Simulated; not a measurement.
# PbTe (within 0.1 Å of P6₃/mmc, No. 194, 8 atoms in the cell; start mp-2517816; hypothetical NiAs-type structure relaxed at zero pressure, not the rock-salt phase of ordinary PbTe)

Computed with r²SCAN+rVV10 (plane waves, PAW).

Settings: plane-wave cutoff 560 eV, 4×8×4 k mesh (along the axes of the cell as run), Fermi–Dirac smearing 0.01 eV, scalar-relativistic PAW data made under PBE.

Cell (relaxed at this level):

```
PbTe
1.0
    7.90377     0.00000     0.00000
    0.00000     4.50257     0.00000
    0.00000     0.00000     7.79935
Te Pb
4 4
Cartesian
  1.97501   3.37693   0.64993
  5.92876   1.12564   7.14942
  1.97687   1.12564   4.54960
  5.92690   3.37693   3.24974
  0.00148   3.37693   5.84805
  7.90228   1.12564   1.95129
  3.95040   1.12564   1.94838
  3.95337   3.37693   5.85097
```

```
Item                            Value
--------  ---------------------------
band gap  0.39 eV (on the SCF k mesh)
```

Spin–orbit coupling is not included; with these elements it can move the gap by several tenths of an eV or more.

Computed values are for the static lattice.

It cost around 8 core-minutes (rough) of CPU time.

A start named mp-… is a Materials Project structure, which need not be a measured phase.
